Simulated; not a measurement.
# CdI2: thickness series

Consider CdI$_{2}$ in the CdI2 type structure (space group P-3m1, No. 164; a = 4.2420 Å, c = 6.8251 Å; layered, stacked along the Cartesian z axis).

Free-standing slabs (3 atom(s) a layer) normal to the stacking axis with 15 Å of vacuum; in-plane cell relaxed.

Method: PBE-D3(BJ), without spin-orbit coupling.

Notes on the quantities. excess energy per area of both faces: slab less bulk energy over the cell's area: twice a surface energy.

```tsv
case	band gap	gap character	shortest interatomic distance	excess energy per area of both faces	smallest direct gap
base	2.30 eV	–	2.999 Å	–	2.57 eV
1 layer	2.44 eV	indirect, Γ–M (9 % along) → M	3.003 Å	0.22 J/m²	2.67 eV
2 layers	[?]	[?]	3.000 Å	0.23 J/m²	[?]
3 layers	2.34 eV	indirect, k = (0, 0.111, 0) in the run's primitive reciprocal basis → M	2.999 Å	0.23 J/m²	2.51 eV
```

Task: What belongs in the blanks?

Result: 
- 2 layers, band gap: 2.36 eV
- 2 layers, gap character: indirect, Γ–M (18 % along) → M
- 2 layers, smallest direct gap: 2.54 eV

Slab and bulk use the same 9 × 9 k-mesh in the plane. Spin-orbit coupling, missing from the scalar runs, can matter with I. Stability against distortions was not tested.
